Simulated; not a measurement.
# Bare Ir wire along [110], 35 atoms a period

Level of theory: PBE (plane waves to 420 eV, PAW). Mesh 1×1×22. No spin polarisation, so a magnetic state wasn't tested. Isolated but for its images some 11 Å away. An idealised model, cut from the bulk lattice. Symmetry and one short period hold its shape; lower forms weren't sought. Values not marked SOC lack spin–orbit coupling. Buckling under compression is shut out by symmetry and the short period.

- period along the axis (35 atoms) = 2.696 Å
- largest distance between nuclei across the axis = 14.00 Å
- energy over the bulk Ir = +659 meV/atom
- PBE gap = none (under 0.01 eV)
- crossings of the Fermi level between Γ and the zone edge (49 points) = 31, each for both spins (ideal conductance 31 × 2e²/h)
- axial stiffness dF/dε = 1070 nN

```xyz
35
Lattice="25.0000 0.0000 0.0000 0.0000 23.0000 0.0000 0.0000 0.0000 2.6957" Properties=species:S:1:pos:R:3 pbc="T T T"
Ir     5.8184     9.4980     1.3478
Ir     5.8184    13.5020     1.3478
Ir     7.0918     7.6206     2.6957
Ir     6.9353    11.5000     2.6957
Ir     7.0918    15.3794     2.6957
Ir     8.4360     5.8033     1.3478
Ir     8.4282     9.5794     1.3478
Ir     8.4282    13.4206     1.3478
Ir     8.4360    17.1967     1.3478
Ir     9.8134     7.6109     2.6957
Ir     9.7749    11.5000     2.6957
Ir     9.8134    15.3891     2.6957
Ir    11.1649     5.7552     1.3478
Ir    11.1195     9.5597     1.3478
Ir    11.1195    13.4403     1.3478
Ir    11.1649    17.2448     1.3478
Ir    12.5000     7.6286     0.0000
Ir    12.5000    11.5000     0.0000
Ir    12.5000    15.3714     0.0000
Ir    13.8351     5.7552     1.3478
Ir    13.8805     9.5597     1.3478
Ir    13.8805    13.4403     1.3478
Ir    13.8351    17.2448     1.3478
Ir    15.1866     7.6109     0.0000
Ir    15.2251    11.5000     0.0000
Ir    15.1866    15.3891     0.0000
Ir    16.5640     5.8033     1.3478
Ir    16.5718     9.5794     1.3478
Ir    16.5718    13.4206     1.3478
Ir    16.5640    17.1967     1.3478
Ir    17.9082     7.6206     0.0000
Ir    18.0647    11.5000     0.0000
Ir    17.9082    15.3794     0.0000
Ir    19.1816     9.4980     1.3478
Ir    19.1816    13.5020     1.3478
```
